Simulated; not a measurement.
Data:

End structure of N on the 1x1 (110) surface of 3C silicon carbide (cut with top plane C + Si), one in a 2x2 cell, started at the site 'top C':

```
CELL_PARAMETERS angstrom
      6.19426     0.00000     0.00000
      0.00000     8.76000     0.00000
      0.00000     0.00000    27.00000
ATOMIC_POSITIONS crystal
  C  0.00000 0.36841 0.35704
  C  0.00000 0.86841 0.35704
  C  0.50000 0.36841 0.35704
  C  0.50000 0.86841 0.35704
  Si 0.25000 0.27125 0.36602
  Si 0.25000 0.77125 0.36602
  Si 0.75000 0.27125 0.36602
  Si 0.75000 0.77125 0.36602
  C  0.25000 0.11854 0.41341
  C  0.25000 0.61854 0.41341
  C  0.75000 0.11854 0.41341
  C  0.75000 0.61854 0.41341
  Si 0.00000 0.99658 0.41191
  Si 0.00000 0.49658 0.41191
  Si 0.50000 0.99658 0.41191
  Si 0.50000 0.49658 0.41191
  C  0.00000 0.37268 0.47117
  C  0.00000 0.87268 0.47117
  C  0.50000 0.37268 0.47117
  C  0.50000 0.87268 0.47117
  Si 0.25000 0.24764 0.47189
  Si 0.25000 0.74764 0.47189
  Si 0.75000 0.24764 0.47189
  Si 0.75000 0.74764 0.47189
  C  0.25000 0.12113 0.52844
  C  0.25000 0.62185 0.52887
  C  0.75000 0.12133 0.52920
  C  0.75000 0.62397 0.52889
  Si 0.99917 0.99612 0.52843
  Si 0.99839 0.49794 0.52806
  Si 0.50083 0.99612 0.52843
  Si 0.50161 0.49794 0.52806
  C  0.99698 0.36738 0.58649
  C  0.00201 0.87026 0.58640
  C  0.50302 0.36738 0.58649
  C  0.49799 0.87026 0.58640
  Si 0.25000 0.25138 0.58450
  Si 0.25000 0.74623 0.58792
  Si 0.75000 0.23950 0.58950
  Si 0.75000 0.74830 0.58803
  C  0.25000 0.12982 0.63838
  C  0.25000 0.61606 0.64223
  C  0.75000 0.11329 0.64640
  C  0.75000 0.61960 0.64282
  Si 0.99730 0.00604 0.63948
  Si 0.99909 0.52117 0.63355
  Si 0.50270 0.00604 0.63948
  Si 0.50091 0.52117 0.63355
  N  0.25000 0.00922 0.67456
```

Model: 49-atom slab, 7.7 Å thick at the start under the adsorbate (thin: gaps and levels are the slab's own), 3x3x1 mesh, Fermi-Dirac 0.01 eV, dipole correction, single point; on the structure that PBE left under its start's symmetry; spin-polarised, ending with about 1.0 μB a cell; orders that need a larger cell were not tried, no spin-orbit, no U, no dispersion correction. The program's check for a lower electronic state was not made. At the end it is bonded to C + 2 Si. In PBE it is, or lies within 0.03 eV of, the lowest of the starts that converged; the order may differ at this level.

A negative adsorption energy means that the adsorbate is more stable on the surface than in its reference.

Problem. Give the change of the step from the bottom to the top vacuum level, against the clean slab at the level r2SCAN, at the PBE geometry and the start's symmetry run with an electronic-structure code.

Solution. 0.10 eV

Problem. Predict the adsorption energy against ½ N2(g) at the same level from r2SCAN, at the PBE geometry and the start's symmetry.

Solution. 0.61 eV
